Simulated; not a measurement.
Start from NaI in the rock salt structure (space group Fm-3m, No. 225; a = 6.528 Å). Axes: x, y, z lie along the cube axes.

Level of theory: PBE/PAW, spin-orbit coupling left out.

Before the change:

```
Quantity   Result
--------  -------
Band gap  3.58 eV
```

Now apply this change: biaxial strain −1.00 %, plane normal [001], relaxed out of plane (Cartesian); in-plane vectors clamped, the third vector and the atoms free.

Task: What does the calculation give for the band gap after the change?

Result: The band gap increases by 0.026 eV to 3.60 eV.

Task: Estimate the effect on the energy relative to the base.

Result: The energy increases by 0.8 meV/atom.

With I present, leaving out spin-orbit coupling can change the band edges. No phonon test of stability was made.
